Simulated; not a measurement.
Worked example: self-consistent single point of BW2 (I4, 6 atoms in the cell) in the unnamed code.

Computed with PBEsol, default PAW files made with PBE (plane waves; the unnamed code).

The change in words: lattice scaled by 0.98; basis.ecutrho_ratio: default → 2. Reference geometry:
```
BW2
1.0
   -2.76967     2.76967     2.37102
    2.76967    -2.76967     2.37102
    2.76967     2.76967    -2.37102
B W
2 4
Direct
  0.26054   0.26054   0.00000
  0.75000   0.75000   0.00000
  0.67031   0.82969   0.50000
  0.32969   0.17031   0.50000
  0.82969   0.32969   0.15938
  0.17031   0.67031   0.84062
```

Reference input (self-consistent single point, DFT, PBEsol, plane waves, default PAW files made with PBE): basis.ecutwfc = 420 eV; kpoints.mp_grid.grid = 6 6 6; hamiltonian.xc = pbesol; hamiltonian.pseudopotentials = {kind: paw} (the program's default PAW files); scf.occupations.method = gaussian; scf.occupations.width = 0.1 eV. This run's input differs from it in these lines:

Unnamed-code input:
```diff
@@ -2,5 +2,5 @@
   lattice:
-    - [-2.769667, 2.769667, 2.371025]
-    - [2.769667, -2.769667, 2.371025]
-    - [2.769667, 2.769667, -2.371025]
+    - [-2.714274, 2.714274, 2.323604]
+    - [2.714274, -2.714274, 2.323604]
+    - [2.714274, 2.714274, -2.323604]
   atoms:
@@ -14,2 +14,3 @@
   ecutwfc: 420.0
+  ecutrho_ratio: 2
 kpoints:
```

Output (repeated stretches shortened):

```
SCF iter   1: F=—  HF=-41333.103941 eV  |F-HF|=—  |Δ(HF+E_count)|=         —  Δρ=6.26e-3  dr2=2.07e-2  ethr=1.77e-3  ⟨swp⟩=5.6  Hψ=5451  notcnv=0
all-band conjugate gradients solve this SCF's bands
preconditioner: auto → Kerker (q_TF=auto, 2.684 Å⁻¹)
SCF iter   2: F=—  HF=-41333.100243 eV  |F-HF|=—  |Δ(HF+E_count)|=   3.70e-3  Δρ=3.40e-3  dr2=5.17e-3  ethr=3.34e-5  ⟨swp⟩=1.0  Hψ=1656  notcnv=0
SCF iter   3: F=—  HF=-41333.099266 eV  |F-HF|=—  |Δ(HF+E_count)|=   9.78e-4  Δρ=4.40e-4  dr2=6.53e-5  ethr=8.34e-6  ⟨swp⟩=2.0  Hψ=1786  notcnv=0
SCF iter   4: F=—  HF=-41333.099247 eV  |F-HF|=—  |Δ(HF+E_count)|=   1.83e-5  Δρ=4.84e-5  dr2=9.92e-7  ethr=1.05e-7  ⟨swp⟩=2.0  Hψ=1804  notcnv=0
iter 5 did not close the SCF: its close was put off for the readings that it lacked (scf_convergence_deferred on its scf_iter line)
SCF iter   5: F=-41333.099247 eV  HF=-41333.099247 eV  |F-HF|=9.24e-9  |Δ(HF+E_count)|=   9.78e-8  Δρ=7.47e-6  dr2=2.52e-8  ethr=1.60e-9  ⟨swp⟩=2.0  Hψ=1844  notcnv=0
SCF iter   6: F=-41333.099247 eV  HF=-41333.099247 eV  |F-HF|=1.53e-10  |Δ(HF+E_count)|=   5.22e-9  Δρ=7.71e-7  dr2=3.35e-10  ethr=4.07e-11  ⟨swp⟩=6.7  Hψ=5170  notcnv=0
SCF 1 converged in 6 iterations: F = -41333.099247 eV  dr2 = 3.35e-10
Free energy (F): -41333.099247 eV
Internal energy: -41333.084853 eV  (E = F + TS)
E sigma→0 (E₀):  -41333.092050 eV
Entropy (-TS):   -0.014394 eV (-2.399 meV/atom)
Fermi energy:    23.425840 eV
--- Forces (eV/Å), atoms counted from 1 ---
  atom   1  B      0.00000000    -0.00000000    -0.34343310
  atom   2  B     -0.00000000     0.00000000    -0.06276643
  atom   3  W      0.37143169    -0.07750148     0.10154979
  atom   4  W     -0.37143169     0.07750148     0.10154979
  atom   5  W      0.07750148     0.37143169     0.10154979
  atom   6  W     -0.07750148    -0.37143169     0.10154979
--- Stress (GPa, compression-positive) ---
       23.364477       0.000000       0.000000
       -0.000000      23.364477       0.000000
        0.000000       0.000000      26.550558
  P = ⅓ Tr σ = 24.4265 GPa (244.265 kbar)
  The stress holds the Pulay correction, which leaves out the density cutoff's part. Without it, at fixed plane waves, as pw.x and ABINIT print it …
settings of this run that can trade accuracy for cost: basis.ecutrho_ratio < 4. Do not mix this run's numbers with those of runs without the same settings …
```

The run converged in 6 iterations. Against the reference run the free energy rises by 52.7 meV/atom, the pressure goes from 0.46 to 24.43 GPa and the largest force goes from 0.268 to 0.393 eV/Å. The full log also holds: “WARN basis.ecutrho_ratio = 2 (ecutrho = 840 eV) is below the records' recommended cutoff”.

The starting cell comes from a database of computed structures (which also holds hypothetical and non-ambient phases and stackings), without a prior relaxation at this level. Its lattice was rescaled by up to half a per cent. One atom was moved a little off its site on purpose. For this run, on top of that: lattice scaled by 0.98. Spin polarisation is off. The unnamed code's pressure includes its estimate of the finite-basis (Pulay) stress. The density cutoff lies below the one recommended for these files.
